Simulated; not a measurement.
## Hypothetical P6_3mc GeSe, pressure series

Start from GeSe (space group P6_3mc, No. 186; a = 4.710 Å, c = 5.685 Å; a hypothetical phase, not in the database extracts checked).

Cell and atoms are relaxed at each pressure.

Method: DFT with PBEsol, PAW potentials and a 420 eV plane-wave cutoff, scalar-relativistic without spin-orbit coupling, earlier PAW set.

Computed cases, in order: pressure −2 GPa; pressure −1 GPa; 0 GPa (base); pressure 0.9 GPa; pressure 2.1 GPa; pressure 4.5 GPa; pressure 9 GPa; pressure 15 GPa; pressure 22.5 GPa; pressure 30 GPa.

Between which two neighbouring cases does the space group change?

Between pressure 4.5 GPa (P6_3mc (No. 186)) and pressure 9 GPa (P6_3/mmc (No. 194)). The whole series: pressure −2 GPa: P6_3mc (No. 186); pressure −1 GPa: P6_3mc (No. 186); 0 GPa (base): P6_3mc (No. 186); pressure 0.9 GPa: P6_3mc (No. 186); pressure 2.1 GPa: P6_3mc (No. 186); pressure 4.5 GPa: P6_3mc (No. 186); pressure 9 GPa: P6_3/mmc (No. 194); pressure 15 GPa: P6_3/mmc (No. 194); pressure 22.5 GPa: P6_3/mmc (No. 194); pressure 30 GPa: P6_3/mmc (No. 194).

The mesh was chosen for an insulator and is coarse for the gapless case. Load acts through the strain it causes; cell and atoms are relaxed under it. No phonon test of stability was made. No other phases were tried under pressure. All final runs are without spin polarisation. Along this pressure series the buckled Ge–Se layers flatten steadily, and from 9 GPa on they are flat, which gives the higher symmetry; the cell lengths show no jump.
